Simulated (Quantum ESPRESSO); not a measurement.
Output of a Quantum ESPRESSO run (abridged):

```
     file Fe.pbe-n-rrkjus_psl.1.0.0.UPF: wavefunction(s)  3D renormalized
     G-vector sticks info
     --------------------
     sticks:   dense  smooth     PW     G-vecs:    dense   smooth      PW
     Sum        2313    1545    447                58093    31619    4935

     bravais-lattice index     =            8
     lattice parameter (alat)  =       8.5146  a.u.
     unit-cell volume          =     574.4836 (a.u.)^3
     number of atoms/cell      =            6
     number of atomic types    =            2
     number of electrons       =        40.00
     number of Kohn-Sham states=           22
     kinetic-energy cutoff     =      55.0000  Ry
     charge density cutoff     =     330.0000  Ry
     scf convergence threshold =      1.0E-09
     mixing beta               =       0.3000
     number of iterations used =            8  plain     mixing
     Exchange-correlation= PBE
                           (   1   4   3   4   0   0   0)

     crystal axes: (cart. coord. in units of alat)
               a(1) = (   1.000000   0.000000   0.000000 )
               a(2) = (   0.000000   1.219384   0.000000 )
               a(3) = (   0.000000   0.000000   0.763215 )

     reciprocal axes: (cart. coord. in units 2 pi/alat)
               b(1) = (  1.000000  0.000000  0.000000 )
               b(2) = (  0.000000  0.820086  0.000000 )
               b(3) = (  0.000000  0.000000  1.310247 )

     ./Fe.pbe-n-rrkjus_psl.1.0.0.UPF
     Pseudo is Ultrasoft + core correction, Zval =  8.0
     Using radial grid of 1191 points,  6 beta functions with:
     Q(r) pseudized with 0 coefficients

     ./S.pbe-n-rrkjus_psl.1.0.0.UPF
     Pseudo is Ultrasoft + core correction, Zval =  6.0
     Using radial grid of 1151 points,  6 beta functions with:
     Q(r) pseudized with 0 coefficients

     atomic species   valence    mass     pseudopotential
     Fe                8.00    55.84500     Fe( 1.00)
     S                 6.00    32.06000     S ( 1.00)

      8 Sym. Ops., with inversion, found ( 4 have fractional translation)

   Cartesian axes

     site n.     atom                  positions (alat units)
         1        Fe     tau(   1) = (   0.5000000   0.6096919   0.3816075  )
         2        Fe     tau(   2) = (   0.0000000   0.0000000   0.0000000  )
         3        S      tau(   3) = (   0.2995900   1.0708385   0.3816075  )
         4        S      tau(   4) = (   0.7004100   0.1485453   0.3816075  )
         5        S      tau(   5) = (   0.7995900   0.7582373   0.0000000  )
         6        S      tau(   6) = (   0.2004100   0.4611466   0.0000000  )

     number of k points=    18
                       cart. coord. in units 2pi/alat
        k(    1) = (   0.0000000   0.0000000   0.0000000), wk =   0.0333333
        k(    2) = (   0.0000000   0.0000000   0.2620494), wk =   0.0666667
        k(    3) = (   0.0000000   0.0000000   0.5240987), wk =   0.0666667
   [... 15 lines left out ...]

     Dense  grid:    58093 G-vectors     FFT dimensions: (  50,  64,  40)

     Smooth grid:    31619 G-vectors     FFT dimensions: (  48,  50,  32)

     Initial potential from superposition of free atoms

     starting charge      39.9988, renormalised to      40.0000

     Self-consistent Calculation

     iteration #  1     ecut=    55.00 Ry     beta= 0.30
     Davidson diagonalization with overlap
     ethr =  1.00E-02,  avg # of iterations =  2.1

     Threshold (ethr) on eigenvalues was too large:
     Diagonalizing with lowered threshold

     Davidson diagonalization with overlap
     ethr =  7.62E-04,  avg # of iterations =  2.6

     total energy              =    -206.40082572 Ry
     estimated scf accuracy    <       0.26300751 Ry

     iteration #  2     ecut=    55.00 Ry     beta= 0.30
     Davidson diagonalization with overlap
     ethr =  6.58E-04,  avg # of iterations =  5.8

     total energy              =    -206.42186121 Ry
     estimated scf accuracy    <       0.33698190 Ry

     iteration #  3     ecut=    55.00 Ry     beta= 0.30
     Davidson diagonalization with overlap
     ethr =  6.58E-04,  avg # of iterations =  2.0

     total energy              =    -206.42653016 Ry
     estimated scf accuracy    <       0.06074852 Ry

   [... 31 blocks of this kind left out ...]

     iteration # 35     ecut=    55.00 Ry     beta= 0.30
     Davidson diagonalization with overlap
     ethr =  1.60E-10,  avg # of iterations =  1.7

     total energy              =    -206.44407606 Ry
     estimated scf accuracy    <       0.00000002 Ry

     iteration # 36     ecut=    55.00 Ry     beta= 0.30
     Davidson diagonalization with overlap
     ethr =  5.83E-11,  avg # of iterations =  4.2

     End of self-consistent calculation

          k = 0.0000 0.0000 0.0000 (  3983 PWs)   bands (ev):

    -6.1260  -3.9970  -2.0224  -1.3909   3.0074   4.5070   4.8735   5.4592
     6.3211   6.3548   6.8477   6.9813   7.0522   8.7718   9.0777   9.3440
     9.4656   9.6661   9.6992   9.8782  11.5392  11.6451

          k = 0.0000 0.0000 0.2620 (  3979 PWs)   bands (ev):

    -5.8128  -3.9856  -1.8734  -1.3560   3.3637   4.4151   4.8702   5.1005
     5.4759   6.2500   6.6019   6.9133   7.1980   7.5941   9.0117   9.3795
     9.4482   9.5367  10.1507  10.2151  11.7481  11.8959

   [... 16 blocks of this kind left out ...]

     highest occupied, lowest unoccupied level (ev):    10.3194   11.2343

!    total energy              =    -206.44407607 Ry
     estimated scf accuracy    <          1.6E-10 Ry

     The total energy is the sum of the following terms:
     one-electron contribution =       8.57617170 Ry
     hartree contribution      =      30.27955787 Ry
     xc contribution           =     -82.17248381 Ry
     ewald contribution        =    -163.12732182 Ry

     convergence has been achieved in  36 iterations

     Forces acting on atoms (cartesian axes, Ry/au):

     atom    1 type  1   force =     0.00000000    0.00000000   -0.00000000
     atom    2 type  1   force =     0.00000000    0.00000000    0.00000000
     atom    3 type  2   force =    -0.01297866   -0.00551776    0.00000000
     atom    4 type  2   force =     0.01297866    0.00551776    0.00000000
     atom    5 type  2   force =    -0.01297866    0.00551776    0.00000000
     atom    6 type  2   force =     0.01297866   -0.00551776    0.00000000

     Total force =     0.028206     Total SCF correction =     0.000000

          total   stress  (Ry/bohr**3)                   (kbar)     P=      -60.44
  -0.00038016   0.00000000   0.00000000          -55.92        0.00        0.00
   0.00000000  -0.00041484   0.00000000            0.00      -61.02        0.00
   0.00000000   0.00000000  -0.00043764            0.00        0.00      -64.38

   JOB DONE.
```

Problem. Reconstruct the input of this run.

Solution. Other spellings and defaults could give the same log, and not every line can be read from it. The input that was run (DFT, PBE, plane waves, PSlibrary ultrasoft (PBE) pseudopotentials):

```fortran
&CONTROL
   calculation = 'scf',
   prefix = 'FeS2',
   outdir = './tmp/',
   pseudo_dir = './',
   tprnfor = .true.,
   tstress = .true.,
/
&SYSTEM
   ibrav = 8,
   celldm(1) = 8.51458435,
   celldm(2) = 1.2193838327,
   celldm(3) = 0.7632149683,
   nat = 6,
   ntyp = 2,
   ecutwfc = 55,
   ecutrho = 330,
   occupations = 'fixed',
   nbnd = 22,
/
&ELECTRONS
   conv_thr = 1.0d-9,
   mixing_beta = 0.3,
/
ATOMIC_SPECIES
Fe    55.8450  Fe.pbe-n-rrkjus_psl.1.0.0.UPF
S     32.0600  S.pbe-n-rrkjus_psl.1.0.0.UPF
ATOMIC_POSITIONS {crystal}
Fe    0.50000000    0.50000000    0.50000000
Fe    0.00000000    0.00000000    0.00000000
S     0.29959000    0.87818000    0.50000000
S     0.70041000    0.12182000    0.50000000
S     0.79959000    0.62182000    0.00000000
S     0.20041000    0.37818000    0.00000000
K_POINTS {automatic}
4 3 5  0 0 0
```

The starting cell comes from a database of computed structures (which also holds hypothetical and non-ambient phases and stackings), without a prior relaxation at this level. Its lattice was rescaled by a random factor within 2.5 % of one. With a pressure of about -6 GPa the cell is away from its equilibrium volume at this level. Another mesh or the band path of this cell gives a smaller gap, so this value is not converged in the mesh.
